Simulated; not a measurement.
**Response to strain in Re**

The reference is Re in the hcp (Mg type) structure (space group P6_3/mmc, No. 194; relaxed with 0.1 eV smearing).

```
CELL_PARAMETERS angstrom
      2.75189     0.00000     0.00000
     -1.37595     2.38321     0.00000
      0.00000     0.00000     4.44007
ATOMIC_POSITIONS crystal
  Re 0.66667 0.33333 0.75000
  Re 0.33333 0.66667 0.25000
```

Cartesian axes are those of the cell as printed.

Strains are applied to the cell and any free atomic positions relax.

The values are results of PBEsol, no SOC, not measurements.

Candidates:
(a) tensor shear ε_xz = +0.57 %
(b) tensor shear ε_xz = +1.14 %
(c) tensor shear ε_xz = +1.43 %
(d) tensor shear ε_xz = +1.71 %
(e) tensor shear ε_xz = +2.00 %

Notes on the quantities. energy relative to the base: free energy F.

Task: Order them by energy relative to the base, highest first.

Result: (e) tensor shear ε_xz = +2.00 % (+13 meV/atom), (d) tensor shear ε_xz = +1.71 % (+9.2 meV/atom), (c) tensor shear ε_xz = +1.43 % (+6.4 meV/atom), (b) tensor shear ε_xz = +1.14 % (+4.1 meV/atom), (a) tensor shear ε_xz = +0.57 % (+1.0 meV/atom)

No phonon test of stability was made. All final runs are without spin polarisation.
